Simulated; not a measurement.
SrSnO3 (I4/mcm, No. 140, 10 atoms in the cell; start mp-12867; another space group than a measured phase of this formula)

These are PBE-D4 (PAW) values and carry that method's errors.

Settings: plane-wave cutoff 500 eV, 10×10×10 k mesh, gaussian smearing 0.02 eV, scalar-relativistic PAW data made under PBE.

Cell (relaxed at this level):

```
CELL_PARAMETERS angstrom
     -2.84753     2.84753     4.14908
      2.84753    -2.84753     4.14908
      2.84753     2.84753    -4.14908
ATOMIC_POSITIONS crystal
  Sr 0.75000 0.25000 0.50000
  Sr 0.25000 0.75000 0.50000
  Sn 0.00000 0.00000 0.00000
  Sn 0.50000 0.50000 0.00000
  O  0.30835 0.80835 0.11669
  O  0.69165 0.19165 0.88331
  O  0.80835 0.69165 0.50000
  O  0.19165 0.30835 0.50000
  O  0.25000 0.25000 0.00000
  O  0.75000 0.75000 0.00000
```

| Property | Value |
|---|---|
| band gap | 1.77 eV (on the SCF k mesh) |

Note: the relaxation could not lower the start's symmetry, so the cell can be a saddle point above a distorted one.

Spin–orbit coupling is not included.

Computed values are for the static lattice.

A start named mp-… is a Materials Project structure, which need not be a measured phase.
